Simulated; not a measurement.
The parent structure is BN in the zinc blende structure (space group F-43m, No. 216; a = 3.605 Å).

One thing is altered: an isotropic linear strain of +0.88 %, atoms relaxed at fixed cell.

Levels (PAW, earlier PAW set): PBEsol (420 eV, no spin-orbit coupling); HSE06+SOC (420 eV, spin-orbit coupling included).

The geometry is relaxed with PBEsol.

```
Item                                       Result
----------------------------  -------------------
PBEsol valence-band top at Γ  0.00, 0.00, 0.00 eV
PBEsol band gap                           4.27 eV
```

Q: Predict the valence-band top at Γ and band gap from HSE06+SOC.

A: The valence-band top at Γ (three highest Kramers pairs, from the VBM) goes from 0.00, 0.00, 0.00 eV to 0.00, 0.00, -0.02 eV; the band gap rises by 1.486 eV, from 4.27 eV to 5.75 eV. The threefold valence maximum splits by Δso ≈ 22 meV.

Single points use the geometry relaxed with PBEsol. HSE06 gaps are upper bounds (no full band path). The spin-orbit shifts are approximate. No phonon test of stability was made.
